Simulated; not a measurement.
Cost and result by functional for the surface energy of the (10-10) surface of quartz-type GeO2 (a metastable polymorph) in its 1x1 cell (cut with top plane O, bottom plane O), outermost plane spacing 0.44 Å in the ideal cut (in the relaxation 4 Ge–O bonds formed and 2 broke; Ge pairs that share bridging O came close, without Ge–Ge bonds), in the program (plane waves, PAW). Single points on the PBE structure, on one kind of machine; costs are rough ratios of the slab run's core time (references not counted) to the cheapest single point. r2SCAN's cost holds its higher cutoff (500 against 420 eV). Differences are taken against HSE06 for comparison alone: no measured value is at hand, so the table doesn't rank accuracy. HSE06 ran on a coarser k-mesh, which lowers its cost and may carry part of its shift.

Model: 24-atom slab, Ge8O16, 10.6 Å thick at the start, 5x5x1 mesh, Fermi-Dirac 0.025 eV, dipole correction, all atoms relaxed; symmetry of the start imposed; no spin, no spin-orbit, no U. These notes are the PBE run's.

| functional | relative cost | surface energy (J/m²) | less HSE06 (J/m²) |
|---|---|---|---|
| PBEsol | 1 | 1.00 | -0.17 |
| LDA | 1 | 1.06 | -0.10 |
| RPBE | 1 | 1.02 | -0.15 |
| r2SCAN | 2 | 1.17 | 0.01 |
| HSE06 | 10 | 1.16 | 0.00 |
| PBE (the relaxed run's value) | – | 1.03 | -0.13 |

The values span 0.18 J/m², while the single points' costs differ by a factor of roughly 10. Differences are of unrounded values.

The program is a first-principles code.
